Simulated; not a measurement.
AlN (P6_3mc), PBE with spin-orbit coupling, rigid bands: Condition of this run: biaxial stress in the c plane of -4.5 GPa (compression positive) (the target of the relaxation). band gap 3.96 eV, N_c = 4.08e18 cm⁻³ and N_v = 5.05e19 cm⁻³ at 300 K, conductivity masses along y (a = (3.15, 0.00, 0.00) Å; b = (-1.57, 2.72, 0.00) Å; c = (0.00, 0.00, 4.95) Å) of 0.304 mₑ (electrons) and 3.34 mₑ (holes). Take k_BT = 0.02585 eV.

Problem. What thermal injection velocity √(2k_BT/πm) limits a ballistic channel along the direction named?

Solution. 9.76e6 cm/s for electrons and 2.94e6 cm/s for holes, a ratio of √(m_h/m_e) = 3.31, for dilute carriers.

Problem. A film of it is 2 nm thick, with its normal along the direction named. Estimate the confinement energies in an infinite well.

Solution. ħ²π²/(2m t²) = 0.376 eV·nm²/(m/mₑ × t²) gives 309 meV for electrons and 28.1 meV for holes, so the gap would widen to about 4.30 eV. Finite barriers and nonparabolic bands lower this, and with several valleys or bands the heaviest mass along the normal sets the lowest level, not this average.

Problem. Find the intrinsic carrier density and the intrinsic Fermi level.

Solution. n_i = √(N_c N_v) exp(−E_g/2k_BT) = 1.44e19 × exp(−76.59) = 7.8e-15 cm⁻³. The level lies (k_BT/2) ln(N_v/N_c) = 33 meV from mid-gap (positive towards the conduction band). Each 0.1 eV added to the gap lowers n_i by a factor of 6.9.

Rigid, parabolic bands with the computed gap; masses take one relaxation time for all states. Geometry: cell and atoms relaxed with PBEsol.
